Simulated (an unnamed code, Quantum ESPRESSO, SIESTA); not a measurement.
Code comparison for SrCd (Pm-3m, 2 atoms in the cell)

Relaxation of cell and atoms.

```
CELL_PARAMETERS angstrom
      4.06670     0.00000     0.00000
      0.00000     4.06670     0.00000
      0.00000     0.00000     4.06670
ATOMIC_POSITIONS crystal
  Sr 0.50000 0.50000 0.50000
  Cd 0.00000 0.00000 0.00000
```

Shared settings, as the unnamed code writes them: kpoints.mp_grid.grid = 11 11 11; scf.occupations.method = fermi_dirac; scf.occupations.width = 0.1 eV. Potentials and cutoffs stand in the table.

```
code                                                                                                                                      model  final volume (Å³/atom)       cutoff
----------------  -----------------------------------------------------------------------------------------------------------------------------  ----------------------  -----------
unnamed                                                                                                         PBEsol, PAW files made with PBE                   31.55      default
Quantum ESPRESSO                                                                           PBEsol, GBRV 1.5 ultrasoft (PBESOL) pseudopotentials                   31.48        40 Ry
SIESTA            GGA PBEsol, numerical atomic orbitals DZP, PseudoDojo PBEsol standard norm-conserving potentials (rewritten from UPF to PSML)                   34.05  grid 400 Ry
```

The spread over the programs that give each value: final volume within 2.57 Å³/atom.

SIESTA uses small atom-centred bases, whose incompleteness enters pressures, forces and empty levels differently from a plane-wave cutoff. The programs treat the finite-basis stress differently while the cell relaxes: the unnamed code adds an estimate of it.

The starting cell comes from a database of computed structures (which also holds hypothetical and non-ambient phases and stackings), without a prior relaxation at this level. Its lattice was rescaled by a random factor within 2.5 % of one.

Keys are those of the unnamed code.
